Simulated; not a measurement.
The reference is InAs in the zinc blende structure (space group F-43m, No. 216; a = 6.1866 Å). Axes: x, y, z lie along the cube axes.

The values are results of PBE, no spin-orbit coupling, earlier PAW set, not measurements.

Base values:

```
Item       Result
--------  -------
Pressure  0.0 GPa
```

The change: biaxial strain −2.84 %, plane normal [110], relaxed out of plane (Cartesian); in-plane vectors clamped, the third vector and the atoms free.

### Question
Predict the new valley order, energy relative to the base and pressure.

### Answer
The valley order (the lowest conduction-band minima on the path, energy above the VBM, named in the base's zone) is Γ 0.03 eV; L along [1-11] 0.57 eV; L along [111] 1.00 eV; X along [001] 1.21 eV; the energy goes up by 15 meV/atom; the pressure (mean of the normal stresses, compression positive) goes from zero to 1.9 GPa.

Stability against distortions was not tested. All final runs are without spin polarisation. Gaps under 0.05 eV, about the width of the smearing, are given as zero.
